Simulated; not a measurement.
Starting geometry of a relaxation of a model of amorphous In₂₄O₃₉Ga₂, as a machine-learned potential (CHGNet) left it. It is a model cell: composition and starting density were chosen by hand, and all elements were melted together.

```
Ga2In24O39
1.0
    9.69325     0.00000     0.00000
    0.00000     9.69325     0.00000
    0.00000     0.00000     9.69325
In O Ga
24 39 2
Direct
  0.60841   0.82405   0.11865
  0.90632   0.81026   0.32066
  0.25449   0.90773   0.12518
  0.37372   0.54705   0.40097
  0.25763   0.91807   0.48187
  0.30365   0.23654   0.32135
  0.15341   0.00947   0.79045
  0.44170   0.40175   0.75374
  0.69502   0.60018   0.87706
  0.93853   0.11540   0.51105
  0.97282   0.40579   0.26027
  0.98253   0.70486   0.02608
  0.08122   0.38290   0.90885
  0.66189   0.09666   0.30903
  0.63088   0.73960   0.49532
  0.01575   0.69280   0.65843
  0.93663   0.06499   0.09139
  0.36113   0.55578   0.03807
  0.73870   0.28225   0.85642
  0.14422   0.34333   0.57799
  0.78115   0.92302   0.78843
  0.42677   0.82629   0.77092
  0.44152   0.16223   0.99028
  0.72064   0.38618   0.50135
  0.67254   0.86280   0.32884
  0.34457   0.96756   0.91954
  0.15795   0.13626   0.46638
  0.18093   0.42212   0.36074
  0.46587   0.11389   0.41378
  0.35427   0.01263   0.65075
  0.19484   0.81186   0.68637
  0.29075   0.12030   0.14747
  0.39439   0.74604   0.15006
  0.62006   0.81611   0.89591
  0.40430   0.73919   0.49492
  0.63022   0.59830   0.08723
  0.71037   0.16399   0.53224
  0.88701   0.04851   0.30997
  0.09376   0.21623   0.75738
  0.87872   0.72359   0.82814
  0.31548   0.35421   0.92613
  0.58868   0.04634   0.11256
  0.09787   0.50277   0.71195
  0.82860   0.09621   0.90432
  0.95803   0.96062   0.66062
  0.85699   0.70985   0.51123
  0.14762   0.57090   0.01131
  0.84375   0.85527   0.10781
  0.92993   0.61068   0.22131
  0.66312   0.44969   0.70723
  0.42197   0.42375   0.22069
  0.60204   0.54027   0.40954
  0.54150   0.19262   0.77277
  0.61171   0.90753   0.64087
  0.86095   0.44716   0.91975
  0.93535   0.34099   0.47802
  0.13533   0.85900   0.31328
  0.07791   0.92032   0.98810
  0.02263   0.26687   0.10283
  0.36487   0.38536   0.55648
  0.44875   0.60963   0.83372
  0.73888   0.32293   0.27502
  0.58901   0.33032   0.00778
  0.52860   0.09202   0.60244
  0.61543   0.42804   0.17380
```

Calculation: PBE, scalar-relativistic without spin-orbit coupling (plane waves to 420 eV, PAW). Sampling: the zone centre alone; Fermi-Dirac width 0.02 eV; no spin polarisation. The cell may change its shape at fixed volume.

Neighbours within In-In 3.12 Å, In-O 2.56 Å, In-Ga 2.90 Å, O-O 1.58 Å, O-Ga 2.26 Å, Ga-Ga 2.68 Å count as bonded. Two cations that share two anions don't count as bonded, nor two that share one unless they lie closer than In-In 3.04 Å, In-Ga 2.82 Å, Ga-Ga 2.61 Å.

What does the relaxation do?

The energy falls by 13 meV/atom in 27 steps, and the largest force component goes from 0.27 to 0.015 eV/Å. The calculation finished and met its thresholds. Stress components of up to 0.1 GPa stay. Mean coordination at one set of cut-offs (metal atoms count anions alone where O, N, F or Cl are present): In 5.33 to 5.25, O 3.51 to 3.44, Ga 4.50 to 4.00.

Which 12 atoms move most, and how (Å, apart from the cell's own change and a common shift)?


```json
[
 {"atom": "O37", "dx": "0.42", "dy": "0.52", "dz": "0.65"},
 {"atom": "O50", "dx": "-0.39", "dy": "0.78", "dz": "-0.16"},
 {"atom": "O29", "dx": "0.42", "dy": "0.39", "dz": "0.10"},
 {"atom": "O55", "dx": "-0.04", "dy": "-0.16", "dz": "-0.53"},
 {"atom": "In11", "dx": "0.46", "dy": "0.03", "dz": "-0.26"},
 {"atom": "In24", "dx": "0.28", "dy": "0.16", "dz": "-0.38"},
 {"atom": "O54", "dx": "0.37", "dy": "0.19", "dz": "-0.22"},
 {"atom": "O47", "dx": "-0.34", "dy": "-0.28", "dz": "0.17"},
 {"atom": "In19", "dx": "-0.10", "dy": "-0.08", "dz": "-0.43"},
 {"atom": "O36", "dx": "0.44", "dy": "-0.02", "dz": "0.02"},
 {"atom": "In18", "dx": "-0.36", "dy": "-0.24", "dz": "0.02"},
 {"atom": "O61", "dx": "-0.32", "dy": "0.04", "dz": "0.28"}
]
```
